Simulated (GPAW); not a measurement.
σxx against uniaxial strain in bcc Ba (space group 229): C11 (GPAW, PBE)

```
Ba
1.0
   -2.47742     2.51515     2.51515
    2.47742    -2.51515     2.51515
    2.47742     2.51515    -2.51515
Ba
1
Direct
  0.00000   0.00000   0.00000
```

Method of the run: PBE, GPAW PAW datasets PBE (gpaw-data 1.0.1) (plane waves; GPAW). Settings: mode = pw; ecut = 585 eV; xc = PBE; kpts = 24 24 24; mesh shift (steps) = 0 0 0; occupations.name = fermi-dirac; occupations.width = 0.05 eV; nbands = -7; convergence.density = 1e-06 e/electron; convergence.energy = 1e-06 eV/electron; symmetry.symmorphic = false; symmetry.tolerance = 0.0005; maxiter = 100. The cell above is the first row's. The rows stretch one cube axis (x) by the strain ε and hold the other two. Stress is positive in tension. In all rows the k mesh is held.

| ε (%) | σxx (GPa) |
|---|---|
| -1.5 | -0.179 |
| -1.0 | -0.114 |
| -0.5 | -0.052 |
| 0.0 | 0.008 |
| 0.5 | 0.067 |
| 1.0 | 0.122 |
| 1.5 | 0.177 |
| 2.0 | ? |

Fit σxx of the 7 rows that show it with a parabola. Least squares gives σxx = 0.0083 + 0.11850·ε - 0.00414·ε². Residuals (row less fit): -0.0002, 0.0003, 0.0000, -0.0003, 0.0005, -0.0007, 0.0003; standard error 0.0005 (degrees of freedom: 4). The slope at ε = 0, 0.11850 GPa per cent, gives C11 ≈ 100 × 0.11850 = 12 GPa, for the static lattice.

What does the fit predict for σxx at ε = 2.0, and how far is the calculated value from it?

σxx = 0.0083 + 0.11850 × 2.0 - 0.00414 × 2.0² = 0.2287 GPa. The calculation gives 0.229 GPa, which the fit meets to the printed digits. The row lies outside the fitted rows, so this is an extrapolation. From the scatter of the fitted rows alone, a prediction at this place has a standard error of 0.0009 GPa, so the miss is 0.3 times that.

Carrying the step between the two nearest rows on in a straight line would have given 0.232, off by 0.003; series whose last step already gives the withheld value aren't shown. The reference cell has the volume at which an earlier scan in this program and functional put its minimum by a fit. The unstrained cell stands at a pressure of -0.01 GPa, and the constants belong to that pressure. Spin-orbit coupling is off. Without a gap such slopes are sensitive to mesh and smearing. Cutoffs and mesh are single choices, not tested for convergence of this quantity. Series with a scatter that would blur these digits, or in which a gap closes, are not shown. Strain series were run only where this level's volume lies within 10 % of a first guess from the measured size.
